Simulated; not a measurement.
**MoSi2, response to strain**

The reference is MoSi2 (space group I4/mmm, No. 139; relaxed with 0.1 eV smearing).

```xyz
3
Lattice="-1.6084 1.6084 3.9374 1.6084 -1.6084 3.9374 1.6084 1.6084 -3.9374" Properties=species:S:1:pos:R:3 pbc="T T T"
Mo     0.0000     0.0000     0.0000
Si     0.0000     0.0000     2.6386
Si     0.0000     0.0000     5.2361
```

Cartesian axes are those of the cell as printed.

Strains are applied to the cell and any free atomic positions relax; under biaxial strain the out-of-plane vector relaxes too.

The values are results of PBE (plane waves to 420 eV, PAW, no spin-orbit coupling), earlier PAW set, not measurements.

Notes on the quantities. energy relative to the base: free energy F; pressure: mean of the normal stresses, compression positive.

```tsv
variant	energy relative to the base	volume per atom	pressure	space group
base	0 meV/atom	13.58 Å³	0.0 GPa	I4/mmm (No. 139)
biaxial strain +0.84 %, plane normal [001], relaxed out of plane	+2.8 meV/atom	13.77 Å³	-2.5 GPa	I4/mmm (No. 139)
biaxial strain +3.64 %, plane normal [001], relaxed out of plane	+48 meV/atom	14.42 Å³	-9.7 GPa	I4/mmm (No. 139)
uniaxial strain ε_xx = +0.47 %	+0.4 meV/atom	13.65 Å³	-0.9 GPa	Immm (No. 71)
uniaxial strain ε_xx = +1.91 %	+5.8 meV/atom	13.84 Å³	-3.5 GPa	Immm (No. 71)
uniaxial strain ε_xx = +5.48 %	+45 meV/atom	14.33 Å³	-9.1 GPa	Immm (No. 71)
```

Stability against distortions was not tested. All final runs are without spin polarisation.

The program is a code for electronic structure.
